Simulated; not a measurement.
We consider CaBr₂ (Pnnm, No. 58), described by PBEsol (plane waves, PAW).

Run with plane-wave cutoff 500 eV, 6×6×10 k mesh (along the axes of the cell as run), gaussian smearing 0.02 eV, scalar-relativistic PAW data made under PBE.

Cell (relaxed at this level):

```
CaBr2
1.0
    6.50537     0.00000     0.00000
    0.00000     6.84499     0.00000
    0.00000     0.00000     4.29791
Ca Br
2 4
Direct
  0.00000   0.00000   0.00000
  0.50000   0.50000   0.50000
  0.26048   0.34152   0.00000
  0.73952   0.65848   0.00000
  0.76048   0.15848   0.50000
  0.23952   0.84152   0.50000
```

### Question
Estimate the band gap that the calculation returns.

### Answer

- band gap = 4.51 eV (on the SCF k mesh)

Spin–orbit coupling is not included.

Static lattice: no zero-point or thermal effects.

The result took about 100 core-seconds (a rough figure).
